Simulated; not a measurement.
A set of cells, compared by their work function (top / bottom face where they differ).

Cell A: a slab of W (bcc, Im-3m) cut along (110), 7 atoms, oblique cell of 2.76 × 4.50 Å (7.2 Å²), symmetry Cmmm, 13.4 Å thick under 16 Å of vacuum, in-plane vectors held at the crystal's; planes from bottom to top: W × 7; all atoms within 0.5 Å of the crystal's sites, so no reconstruction; spin state with PBE: run without spin, k-point mesh 29×18×1.
```
CELL_PARAMETERS angstrom
      2.75717     0.00000     0.00000
     -3.67622     2.59948     0.00000
      0.00000     0.00000    29.50731
ATOMIC_POSITIONS crystal
  W  0.00000 0.00000 0.27365
  W  0.00000 0.50000 0.34720
  W  0.00000 0.00000 0.42372
  W  0.00000 0.50000 0.50000
  W  0.00000 0.00000 0.57628
  W  0.00000 0.50000 0.65280
  W  0.00000 0.00000 0.72635
```

Cell B: a slab of W (bcc, Im-3m) cut along (100), 10 atoms, square cell of 3.18 Å (10.1 Å²), symmetry P4/nmm, 14.0 Å thick under 16 Å of vacuum, in-plane vectors held at the crystal's; planes from bottom to top: W × 10; all atoms within 0.5 Å of the crystal's sites, so no reconstruction; spin state with PBE: run without spin, k-point mesh 15×15×1.
```
CELL_PARAMETERS angstrom
      3.18370     0.00000     0.00000
      0.00000     3.18370     0.00000
      0.00000     0.00000    30.32667
ATOMIC_POSITIONS crystal
  W  0.00000 0.00000 0.31550
  W  0.50000 0.50000 0.26912
  W  0.00000 0.00000 0.42126
  W  0.50000 0.50000 0.36936
  W  0.00000 0.00000 0.52603
  W  0.50000 0.50000 0.47397
  W  0.00000 0.00000 0.63064
  W  0.50000 0.50000 0.57874
  W  0.00000 0.00000 0.73088
  W  0.50000 0.50000 0.68450
```

Cell C: a slab of W (bcc, Im-3m) cut along (111), 16 atoms, hexagonal cell of 4.50 Å (17.6 Å²), symmetry P-3m1, 13.2 Å thick under 17 Å of vacuum, in-plane vectors held at the crystal's; planes from bottom to top: W × 16; all atoms within 0.5 Å of the crystal's sites, so no reconstruction; spin state with PBE: run without spin, k-point mesh 12×12×1.
```
CELL_PARAMETERS angstrom
      4.50244     0.00000     0.00000
      2.25122     3.89922     0.00000
      0.00000     0.00000    29.78584
ATOMIC_POSITIONS crystal
  W  0.25000 0.25000 0.30202
  W  0.91667 0.91667 0.27797
  W  0.91667 0.91667 0.36189
  W  0.58333 0.58333 0.32551
  W  0.58333 0.58333 0.42300
  W  0.25000 0.25000 0.39115
  W  0.25000 0.25000 0.48510
  W  0.91667 0.91667 0.45401
  W  0.91667 0.91667 0.54599
  W  0.58333 0.58333 0.51490
  W  0.58333 0.58333 0.60885
  W  0.25000 0.25000 0.57700
  W  0.25000 0.25000 0.67449
  W  0.91667 0.91667 0.63811
  W  0.91667 0.91667 0.72203
  W  0.58333 0.58333 0.69798
```

Computed with an electronic-structure code (plane waves, PAW), the program's default PAW set, cutoff 420 eV, 500 eV for r2SCAN. The structures are at rest with PBE, within the held lattices; other levels are single points on them. Neutral cells; Fermi-Dirac smearing of at most 0.10 eV in the solids, energies taken to zero width. The lattices are those relaxed with PBE, so at other levels the solids can be strained, which adds to the spread. No structure search was made; lower ones may exist. The runs are scalar-relativistic, without spin-orbit coupling. No correction for cell size. A dispersion term ran beside these levels; it doesn't touch the electrons. Vacuum level less Fermi level; the slabs are metallic.

Problem. Predict the work function (top / bottom face where they differ) (eV) of each cell with PBE.

Solution. 
```csv
cell,PBE
A,4.80
B,4.10
C,4.17
```

With PBE the top face's value is lowest for B and highest for A.

Problem. And at the other levels?

Solution. 
| system | r2SCAN |
|---|---|
| A | 4.87 |
| B | 4.06 |
| C | 4.22 |

With r2SCAN the top face's value is lowest for B and highest for A.

The program is a quantum-chemistry and plane-wave code.
